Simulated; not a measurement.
A calculation on idealised AlB2-type YSi2 with every silicon site filled (the real AlB2-type yttrium silicide is silicon-deficient) returned lattice constant a 4.102 Å, lattice parameter c 3.958 Å.

### Question
Which level of theory produced these numbers?
A. PBE-D3(BJ)
B. r²SCAN+rVV10
C. PBEsol
D. PBE

### Answer
D, PBE

The others give: r²SCAN+rVV10 4.061 Å, 3.982 Å; PBEsol 4.065 Å, 3.897 Å; PBE-D3(BJ) 4.053 Å, 3.890 Å.

Unless a cell is named, each level is at its own relaxed cell (PBE 19.23, PBE-D3(BJ) 18.44, PBEsol 18.59, r²SCAN+rVV10 18.95 Å³/atom).

The crystal itself was run without spin with r²SCAN+rVV10, PBEsol, PBE-D3(BJ), PBE; a magnetic state was not tried in these runs.

Caveats: the relaxation could not lower the start's symmetry, so the cell can be a saddle point above a distorted one (r²SCAN+rVV10, PBEsol, PBE-D3(BJ), PBE). The program's density-functional and Hartree–Fock values are scalar-relativistic unless marked +SOC, with PAW data made under PBE.
